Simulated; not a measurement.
Surface: Si(100) surface of dimers buckled in the p(2x2) pattern, one row of 4 dimers, 5 layers, bottom layer H-capped and fixed; cell 7.7 x 15.3 Å; about 6 Å thick over the host's atoms, 24 atoms held; the lower dihydride is canted and the layers over it are shifted sideways by a few tenths of an Å, alike in all states. Computed with PBE-D3(BJ) (plane waves to 420 eV, PAW). Sampling: 2x1x1 k points. The slab states were run without spin polarisation. A thicker slab, a larger cell or a denser mesh can move such energies by a tenth of an eV or more. Energies are static: no zero-point or thermal part. Each state was relaxed from one prepared geometry.

One CO2 a cell is brought to Si(100) with buckled dimers. Relaxed result near the molecule:

| atom | x (Å) | y (Å) | z (Å) |
|---|---|---|---|
| Si(30) | 3.804 | 8.324 | 7.188 |
| C(a0) | 4.065 | 7.281 | 10.476 |
| O(a1) | 4.836 | 7.854 | 9.798 |
| O(a2) | 3.307 | 6.715 | 11.158 |

Q: What is the adsorption energy against the free CO2 and the slab before, and how much of it is dispersion?

A: -0.22 eV (negative: bound); the D3 term gives -0.17 eV of it. Its closest contacts to the rest of the cell: O(a1)...Si(30) 2.85 Å, C(a0)...Si(30) 3.46 Å, C(a0)...Si(28) 3.73 Å.

This adsorbed start lies 0.05 eV over the lowest one found with the same atoms.
